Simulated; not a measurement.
# BN, response to strain

Consider BN in the wurtzite structure (space group P6_3mc, No. 186; a = 2.555 Å, c = 4.225 Å). Axes: x lies along a and z along c of the hexagonal cell.

Strains are applied to the cell and any free atomic positions relax.

Method: DFT with PBE, PAW potentials and a 420 eV plane-wave cutoff, no spin-orbit coupling.

Notes on the quantities. pressure: mean of the normal stresses, compression positive.

```json
[
 {"variant": "base", "smallest direct gap": "8.23 eV", "hole mass": "–", "pressure": "0.00 GPa", "electron mass": "0.31 mₑ along c, 0.51 mₑ across (at K)", "volume per atom": "5.97 Å³"},
 {"variant": "uniaxial strain ε_xx = +0.60 %", "smallest direct gap": "8.18 eV", "hole mass": "0.36 mₑ along y, 1.3 mₑ across (at Γ)", "pressure": "-2.18 GPa", "electron mass": "0.30 mₑ along z, 0.50 mₑ across (off the special points)", "volume per atom": "6.00 Å³"},
 {"variant": "uniaxial strain ε_xx = +1.20 %", "smallest direct gap": "8.12 eV", "hole mass": "0.36 mₑ along y, 1.3 mₑ across (at Γ)", "pressure": "-4.27 GPa", "electron mass": "0.31 mₑ along z, 0.52 mₑ across (off the special points)", "volume per atom": "6.04 Å³"},
 {"variant": "uniaxial strain ε_xx = +1.80 %", "smallest direct gap": "8.01 eV", "hole mass": "–", "pressure": "-6.29 GPa", "electron mass": "0.31 mₑ along z, 0.52 mₑ across (off the special points)", "volume per atom": "6.08 Å³"},
 {"variant": "uniaxial strain ε_xx = +2.40 %", "smallest direct gap": "7.90 eV", "hole mass": "0.37 mₑ along y, 1.2 mₑ across (at Γ)", "pressure": "-8.24 GPa", "electron mass": "–", "volume per atom": "6.11 Å³"},
 {"variant": "uniaxial strain ε_xx = +3.00 %", "smallest direct gap": "7.79 eV", "hole mass": "1.2 mₑ along x, 0.37 mₑ along y, 0.98 mₑ along z (at Γ)", "pressure": "-10.10 GPa", "electron mass": "0.31 mₑ along z, 0.53 mₑ across (off the special points)", "volume per atom": "6.15 Å³"}
]
```

Masses are band curvatures over ±0.01 Å⁻¹ around the edge. No phonon test of stability was made. Labels are those of the standard path for the cell's own space group.
